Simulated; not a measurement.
How the cohesive energy of fluorite PbF2 (high-temperature phase) moves with the method

No measured value is used here.

Q: Put these levels in order of the cohesive energy that they give for fluorite PbF2 (high-temperature phase), smallest first: PBE, PBE0, PBEsol.

A: PBE0 (3.85 eV/atom), PBE (4.12 eV/atom), PBEsol (4.36 eV/atom)

Unless a cell is named, each level is at its own relaxed cell (PBE 18.01, PBEsol 17.10, PBE0 17.55 Å³/atom).

Density-functional levels without +SOC have no spin–orbit coupling, which shifts binding energies of heavy elements. Each level is taken at its own relaxed cell. Cutoffs and k meshes differ between the levels. The program's density-functional and Hartree–Fock values are scalar-relativistic unless marked +SOC, with PAW data made under PBE.
